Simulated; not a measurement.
(BeTe)6/(HgS)6 zinc blende (001) superlattice on Ge (HgS held in this type, which need not be the stable form)

A (001) superlattice of 6 double layers of BeTe and 6 of HgS (both in the zinc blende type), in-plane lattice that of Ge; the cell holds Be6Te6Hg6S6; its two interfaces are unlike, and offsets are their mean (HgS held in this type, which need not be the stable form).

Method: PBE (plane waves to 420 eV, PAW). Scalar-relativistic, without spin–orbit coupling; with elements this heavy it can move edges by tenths of an eV. Its k-point mesh 8×8×1, Fermi–Dirac width 0.01 eV.

The period comes out as 35.66 Å and the in-plane lattice vector is 4.078 Å. The strain of bulk BeTe held on this lattice, in plane and along the normal comes out as +1.82 %, then -1.37 % and the strain of bulk HgS held on this lattice, in plane and along the normal comes out as -3.76 %, then +5.35 %. The PBE gap of the superlattice over the mesh and listed points off it comes out as under 0.05 eV, a closing that PBE's small gaps can cause and the slope of the mean potential energy in BeTe is -1.3 MV/cm × e. The slope of the mean potential energy in HgS comes out as +0.3 MV/cm × e.

```
CELL_PARAMETERS angstrom
      4.07765     0.00000     0.00000
      0.00000     4.07765     0.00000
      0.00000     0.00000    35.66438
ATOMIC_POSITIONS crystal
  Be 0.00000 0.00000 0.99604
  Te 0.50000 0.00000 0.03521
  Be 0.50000 0.50000 0.07403
  Te 0.00000 0.50000 0.11324
  Be 0.00000 0.00000 0.15230
  Te 0.50000 0.00000 0.19151
  Be 0.50000 0.50000 0.23057
  Te 0.00000 0.50000 0.26976
  Be 0.00000 0.00000 0.30882
  Te 0.50000 0.00000 0.34796
  Be 0.50000 0.50000 0.38747
  Te 0.00000 0.50000 0.42544
  Hg 0.00000 0.00000 0.48039
  S  0.50000 0.00000 0.52470
  Hg 0.50000 0.50000 0.56939
  S  0.00000 0.50000 0.61339
  Hg 0.00000 0.00000 0.65782
  S  0.50000 0.00000 0.70195
  Hg 0.50000 0.50000 0.74625
  S  0.00000 0.50000 0.79050
  Hg 0.00000 0.00000 0.83470
  S  0.50000 0.00000 0.87906
  Hg 0.50000 0.50000 0.92319
  S  0.00000 0.50000 0.96838
```
